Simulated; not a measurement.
Input and output of a self-consistent single point for CdF2 (Fm-3m, 3 atoms in the cell) (unnamed code).

Level of theory: HSE06, default PAW files made with PBE (plane waves; the unnamed code).

```xyz
3
Lattice="0.0000 2.6400 2.6400 2.6400 0.0000 2.6400 2.6400 2.6400 0.0000" Properties=species:S:1:pos:R:3 pbc="T T T"
Cd     0.0000     0.0000     0.0000
F      1.3200     1.3200     1.3200
F      3.9600     3.9600     3.9600
```

Reference input (self-consistent single point, DFT, HSE06, plane waves, default PAW files made with PBE): basis.ecutwfc = 420 eV; kpoints.mp_grid.grid = 5 5 5; hamiltonian.xc = hse06; hamiltonian.pseudopotentials = {kind: paw} (the program's default PAW files); scf.occupations.method = fixed. This run's input differs from it in these lines:

Unnamed-code input:
```diff
@@ -11,3 +11,3 @@
 basis:
-  ecutwfc: 420.0
+  ecutwfc: 485.0
 kpoints:
```

The program printed (abridged):

```
   [... inner SCF lines left out ...]
SCF 1 stopped early in 2 iterations: F = -9872.010882 eV  dr2 = 6.55e-5
Functional: x = pbe(κ = 0.804, μ = 0.2195149727645171) + 0.25 (exact − pbe) at short range (hse, ω = 0.20786987370883472 Å⁻¹), c = pbe(β = 0.06672455060314922); HSE06 as pw.x's `hse` composes it (authors' and Libxc's form: `xc: wpbeh`)
Exchange kernel: α = 0.2500, screened, ω = 0.2079 Å⁻¹, Wigner–Seitz truncation, v(0) = 1041.2077 eV·Å³, q-mesh 5×5×5, nearest image of the exchange supercell L = 18.67 Å, pair-density grid 18×18×18, without the augmentation charges, whose exchange [...]
SCF 2 stopped early in 6 iterations: F = -9875.515570 eV  dr2 = 2.50e-7
hybrid outer 1: dexx = +1.422e-2 eV, tail = 3.51e-5 eV
Exchange kernel: α = 0.2500, screened, ω = 0.2079 Å⁻¹, Wigner–Seitz truncation, v(0) = 1041.2077 eV·Å³, q-mesh 5×5×5, nearest image of the exchange supercell L = 18.67 Å, pair-density grid 18×18×18, without the augmentation charges, whose exchange [...]
SCF 3 converged in 4 iterations: F = -9875.515774 eV  dr2 = 1.68e-9
hybrid outer 2: dexx = +3.295e-7 eV, tail = 2.78e-8 eV, Δε = 2.71e-3 eV (about 8.94e-5 eV left of the loop's levels)
hybrid SCF converged: 2 outer / 10 inner (+2 warm-up), last move |dexx| = 3.29e-7 eV, tail = 2.78e-8 eV
Stability not checked (fock_operator)
Free energy (F): -9875.515774 eV
Frozen-core exchange: fock
Internal energy: -9875.515774 eV  (E = F + TS)
E sigma→0 (E₀):  -9875.515774 eV
Fermi energy:    5.744318 eV
--- Forces (eV/Å), atoms counted from 1 ---
  atom   1  Cd    -0.00000000     0.00000000     0.00000000
   [... zero for the other atoms too ...]
--- Stress (GPa, compression-positive) ---
        9.600467      -0.000000       0.000000
       -0.000000       9.600467       0.000000
        0.000000      -0.000000       9.600467
  P = ⅓ Tr σ = 9.6005 GPa (96.005 kbar)
  The stress holds the Pulay correction. Without it, at fixed plane waves, as pw.x and ABINIT print it: P = 9.4709 GPa
```

The run converged, with 12 iterations in all over 3 SCF loops. Against the reference run the free energy goes down by 3.4 meV/atom, the pressure stays at 9.60 GPa and the gap on the mesh stays at 5.544 eV.

The starting cell comes from a database of computed structures (which also holds hypothetical and non-ambient phases and stackings), without a prior relaxation at this level. Its lattice was rescaled by a random factor within 2.5 % of one. The unnamed code's pressure includes its estimate of the finite-basis (Pulay) stress.

Cost on one core of a shared machine: roughly 30 s.
